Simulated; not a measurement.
Take CdSe in the zinc blende structure (space group F-43m, No. 216) as the base.

```
CdSe
1.0
    0.00000     3.09821     3.09821
    3.09821     0.00000     3.09821
    3.09821     3.09821     0.00000
Cd Se
1 1
Cartesian
  0.00000   0.00000   0.00000
  1.54910   1.54910   1.54910
```

Cartesian axes are those of the cell as printed.

The values are results of an electronic-structure code, PBE, PAW, cutoff 420 eV, no SOC, not measurements.

For the base:

| Item | Value |
|---|---|
| Shortest interatomic distance | 2.683 Å |

Modification: a pure shear with ε_xy = ε_yx = 0.0029; the atoms relax in the strained cell.

Q: How does this affect the energy relative to the base?

A: The energy hardly moves.

Q: Predict the new shortest interatomic distance.

A: The shortest interatomic distance is nearly the same (2.683 Å against 2.682 Å).

Q: What happens to the stress?

A: The stress (xx, yy, zz, yz, xz, xy; compression positive) comes out as (-0.01, -0.01, -0.01, 0.00, 0.00, -0.12) GPa.

No phonon test of stability was made.
